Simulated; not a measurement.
KNbO3, response to strain

Start from KNbO₃ in the cubic perovskite structure (space group Pm-3m, No. 221; a = 3.996 Å). Axes: x, y, z lie along the cube axes.

Strains are applied to the cell and any free atomic positions relax; under biaxial strain the out-of-plane vector relaxes too.

Computed with r2SCAN (PAW; 500 eV plane waves; no spin-orbit coupling), earlier PAW set.

```tsv
variant	smallest direct gap	gap character	space group
base	2.63 eV	indirect, R → Γ	Pm-3m (No. 221)
biaxial strain −0.99 %, plane normal [001], relaxed out of plane	2.65 eV	indirect, A → Γ	P4/mmm (No. 123)
biaxial strain +0.66 %, plane normal [001], relaxed out of plane	2.60 eV	indirect, A → Γ	P4/mmm (No. 123)
biaxial strain +1.98 %, plane normal [001], relaxed out of plane	2.53 eV	indirect, A → Γ	P4/mmm (No. 123)
biaxial strain +1.19 %, plane normal [110], relaxed out of plane	2.53 eV	indirect, T → Γ	Cmmm (No. 65)
isotropic strain −1.17 %	2.70 eV	indirect, R → Γ	Pm-3m (No. 221)
isotropic strain +1.50 %	2.53 eV	indirect, R → Γ	Pm-3m (No. 221)
isotropic strain +5.32 %	2.24 eV	indirect, R → Γ	Pm-3m (No. 221)
```

Stability against distortions was not tested. Many cubic perovskites are stable only at high temperature; tilts and polar distortions were not tested. This is not the structure that KNbO3 has at room temperature and ambient pressure. Labels are those of the standard path for the cell's own space group.
